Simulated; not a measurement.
**Bare Ni wire along [111], 19 atoms a period**

Calculation: PBE (plane waves to 420 eV, PAW). Mesh 1×1×10. Collinear spin, started with parallel moments, and moments remain. It repeats along c; a and b span vacuum. An idealised model, cut from the bulk lattice. It keeps the symmetry and period of its start, so it need not be a minimum against all distortions. No Hubbard term is applied. Fermi–Dirac width 0.05 eV. Buckling under compression is shut out by symmetry and the short period.

```
Item                                                           Result
-----------------------------------------------  --------------------
period along the axis (19 atoms)                              5.889 Å
largest distance between nuclei across the axis                5.49 Å
energy over the bulk Ni                                +1004 meV/atom
net spin moment                                     14.80 μB a period
PBE gap                                          none (under 0.01 eV)
work function (PBE)                                           4.36 eV
axial stiffness dF/dε                                           86 nN
```

```xyz
19
Lattice="17.0000 0.0000 0.0000 0.0000 16.0000 0.0000 0.0000 0.0000 5.8894" Properties=species:S:1:pos:R:3 pbc="T T T"
Ni     5.7569     8.0000     3.9605
Ni     6.4003     6.7877     0.0000
Ni     6.4003     9.2123     0.0000
Ni     7.1284     5.6244     1.9288
Ni     7.0183     8.0000     1.9804
Ni     7.1284    10.3756     1.9288
Ni     7.7592     6.7168     3.9090
Ni     7.7592     9.2832     3.9090
Ni     8.5000     5.5755     0.0000
Ni     8.5000     8.0000     0.0000
Ni     8.5000    10.4245     5.8894
Ni     9.2408     6.7168     1.9804
Ni     9.2408     9.2832     1.9804
Ni     9.8716     5.6244     3.9605
Ni     9.9817     8.0000     3.9090
Ni     9.8716    10.3756     3.9605
Ni    10.5997     6.7877     5.8894
Ni    10.5997     9.2123     5.8894
Ni    11.2431     8.0000     1.9288
```
